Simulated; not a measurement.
Start of a relaxation of Be 24R (hccchhch) (a stacking that need not occur in nature):

```xyz
24
Lattice="2.2337 0.0000 0.0000 -1.1169 1.9345 0.0000 0.0000 0.0000 43.7719" Properties=species:S:1:pos:R:3 pbc="T T T"
Be     0.0000     0.0000     0.0000
Be     0.0000     2.5793     1.8238
Be     0.0000     1.2896     3.6477
Be     0.0000     0.0000     5.4715
Be     0.0000     2.5793     7.2953
Be     0.0000     0.0000     9.1191
Be     0.0000     2.5793    10.9430
Be     0.0000     1.2896    12.7668
Be     0.0000     2.5793    14.5906
Be     0.0000     1.2896    16.4145
Be     0.0000     0.0000    18.2383
Be     0.0000     2.5793    20.0621
Be     0.0000     1.2896    21.8860
Be     0.0000     2.5793    23.7098
Be     0.0000     1.2896    25.5336
Be     0.0000     0.0000    27.3574
Be     0.0000     1.2896    29.1813
Be     0.0000     0.0000    31.0051
Be     0.0000     2.5793    32.8289
Be     0.0000     1.2896    34.6528
Be     0.0000     0.0000    36.4766
Be     0.0000     1.2896    38.3004
Be     0.0000     0.0000    40.1243
Be     0.0000     2.5793    41.9481
```

Level of theory: PBE (plane waves to 420 eV, PAW). Scalar-relativistic, without spin–orbit coupling. Its k-point mesh 27×27×2, Fermi–Dirac width 0.1 eV.

Held fixed: nothing of the cell; free forces relaxed under 0.01 eV/Å.

**Question.** What does it relax into, and how much energy is released?

**Answer.** The energy falls by 0.091 eV, and the end has space group R-3m, which the start had and the run cannot lower.

```xyz
24
Lattice="2.2505 0.0000 0.0000 -1.1253 1.9490 0.0000 0.0000 0.0000 43.1698" Properties=species:S:1:pos:R:3 pbc="T T T"
Be     0.0000     0.0000    -0.0287
Be     0.0000     2.5987     1.7685
Be     0.0000     1.2993     3.5975
Be     0.0000     0.0000     5.4265
Be     0.0000     2.5987     7.2237
Be     0.0000     0.0000     8.9924
Be     0.0000     2.5987    10.7924
Be     0.0000     1.2993    12.5925
Be     0.0000     2.5987    14.3612
Be     0.0000     1.2993    16.1584
Be     0.0000     0.0000    17.9874
Be     0.0000     2.5987    19.8164
Be     0.0000     1.2993    21.6136
Be     0.0000     2.5987    23.3823
Be     0.0000     1.2993    25.1824
Be     0.0000     0.0000    26.9825
Be     0.0000     1.2993    28.7511
Be     0.0000     0.0000    30.5483
Be     0.0000     2.5987    32.3773
Be     0.0000     1.2993    34.2064
Be     0.0000     0.0000    36.0036
Be     0.0000     1.2993    37.7722
Be     0.0000     0.0000    39.5723
Be     0.0000     2.5987    41.3724
```
